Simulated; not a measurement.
SnS2 on SnS2 (SnS2 octahedral (1T); facing atoms over hollows or bridges), space group P-3m1.

The geometry comes from a PBE+D3(BJ) relaxation.

```
CELL_PARAMETERS angstrom
      3.66429     0.00000     0.00000
     -1.83214     3.17337     0.00000
      0.00000     0.00000    27.02000
ATOMIC_POSITIONS crystal
  S  0.66667 0.33333 0.33524
  Sn 0.00000 0.00000 0.39012
  S  0.33333 0.66667 0.44490
  S  0.00000 0.00000 0.55510
  Sn 0.33333 0.66667 0.60988
  S  0.66667 0.33333 0.66476
```

The numbers are results of PBE+D3(BJ) with spin-orbit coupling (plane waves to 420 eV, PAW), not measurements.  Its k-point mesh 9×9×1, Fermi–Dirac width 0.01 eV. A dipole correction is on.

**Question.** List the levels next to the gap at Γ of this cell's own (folded) zone, from the top of the valence band (the table ends after a fixed count of bands, which can cut a degenerate set).

**Answer.** 
| band | E − E_v (eV) |
|---|---|
| v8 | -0.181 |
| v7 | -0.181 |
| v6 | -0.133 |
| v5 | -0.133 |
| v4 | -0.122 |
| v3 | -0.122 |
| v2 | -0.075 |
| v1 | -0.075 |
| c1 | 2.217 |
| c2 | 2.217 |
| c3 | 2.841 |
| c4 | 2.841 |
| c5 | 3.741 |
| c6 | 3.741 |
| c7 | 3.829 |
| c8 | 3.829 |
